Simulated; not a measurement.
Input:

```yaml
crystal:
  lattice:
    - [-0.03584, 3.05588, 3.11891]
    - [3.05588, -0.03584, 3.11891]
    - [3.02004, 3.02004, 0.00000]
  atoms:
    - { symbol: Al, position: [0.00171, 0.00171, 0.99829] }
    - { symbol: Sb, position: [0.74829, 0.74829, 0.75171] }
```

All values below come from r2SCAN with spin-orbit coupling, rigid bands (plane waves, PAW). Condition of this run: uniaxial stress along [110] of 2 GPa (compression positive) (the target of the relaxation). Geometry: cell and atoms relaxed with r2SCAN, then loaded as said.

### Question
What conductivity effective mass do dilute holes have at 300 K?

### Answer
0.24 (x), 0.24 (y), 0.40 (z) mₑ, from the diagonal elements of the conductivity tensor. The equal x and y values do not mean isotropy in the plane: the stress gives the tensor a large xy element, so its in-plane principal axes lie along and across [110], and holes are much lighter along the stress axis than across it in the xy plane.

### Question
Predict the electron conductivity mass (n e² τ/σ) at 300 K, by direction if it differs.

### Answer
0.42 (x), 0.42 (y), 0.26 (z) mₑ for dilute electrons, again from the diagonal elements; here the xy element is small.

### Question
And the band gap?

### Answer
1.15 eV at this level; semilocal functionals usually fall short of the measured gap.

Rigid bands, one relaxation time for all states, no polarons.
